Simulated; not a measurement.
Results of r²SCAN (plane waves, PAW) for 1T (CdI2-type) VBr₂.

Settings: plane-wave cutoff 500 eV, 12×12×6 k mesh (along the axes of the cell as run), Fermi–Dirac smearing 0.05 eV, spin-polarised start, scalar-relativistic PAW data made under PBE.

Cell (relaxed at this level):

VBr₂ has the trigonal space group P-3m1 (No. 164), the CdI2 type structure, Pearson symbol hP3. Lattice parameters: a = 3.824 Å, b = 3.824 Å, c = 6.418 Å, α = 90.00°, β = 90.00°, γ = 120.00°. V on 1a has 6 Br at 2.648 Å (octahedral). Br on 2d is surrounded by 3 V at 2.648 Å (trigonal pyramidal). (Neighbours: up to the widest gap in distance over summed covalent radii, below 1.35, at either atom; cation-cation and far metal-metal contacts left out.)

Task: Give the computed magnetic moment (largest site, within a sphere) and band gap.

Result: 
* **magnetic moment (largest site, within a sphere)**: 2.60 μB
* **band gap**: 2.17 eV (on the SCF k mesh)

Note: the run is ferromagnetic, the only collinear order of the V moments that this cell allows, while the real compound orders antiferromagnetically at low temperature; the cell comes from a level without a dispersion term, which matters for the spacing of layers, chains or molecules; the relaxation could not lower the start's symmetry, so the cell can be a saddle point above a distorted one; the cell has widely spaced layers and the level no dispersion term, so their spacing and the moduli can rest on weak binding.

Moments are spin moments.

Spin–orbit coupling is not included.

Computed values are for the static lattice.
